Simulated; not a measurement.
Pressure series in CoP3

The parent structure is CoP$_{3}$ (space group Im-3, No. 204; a = 7.6398 Å; non-magnetic).

Cell and atoms are relaxed at each pressure.

Level of theory: PBEsol, PAW, cutoff 420 eV, no spin-orbit coupling.

```json
[
 {"pressure (GPa)": "-2", "volume per atom (Å³/atom)": "14.107"},
 {"pressure (GPa)": "-1", "volume per atom (Å³/atom)": "14.019"},
 {"pressure (GPa)": "0", "volume per atom (Å³/atom)": "13.935"},
 {"pressure (GPa)": "0.3", "volume per atom (Å³/atom)": "13.910"},
 {"pressure (GPa)": "0.7", "volume per atom (Å³/atom)": "13.877"},
 {"pressure (GPa)": "3", "volume per atom (Å³/atom)": "13.696"},
 {"pressure (GPa)": "5", "volume per atom (Å³/atom)": "13.548"},
 {"pressure (GPa)": "7.5", "volume per atom (Å³/atom)": "?"},
 {"pressure (GPa)": "10", "volume per atom (Å³/atom)": "13.213"}
]
```

Q: Fit the third-order Birch–Murnaghan form P(V) = (3B₀/2)[(V₀/V)^(7/3) − (V₀/V)^(5/3)]·[1 + (3/4)(B₀′ − 4)((V₀/V)^(2/3) − 1)] (squares taken in P) to the rows shown and predict the withheld row.

A: Least squares on the printed values gives V₀ = 13.935 Å³/atom, B₀ = 167 GPa, B₀′ = 4.4; this predicts 13.375 Å³/atom, and the run gives 13.375 Å³/atom, in agreement.

A case with no gap was solved on a k-mesh chosen for an insulator, which is coarse for it. Load acts through the strain it causes; cell and atoms are relaxed under it. No phonon test of stability was made. No other phases were tried under pressure. Starting moments died away, wholly or in part, for the base; another magnetic solution may exist. The final runs are not spin-polarised.
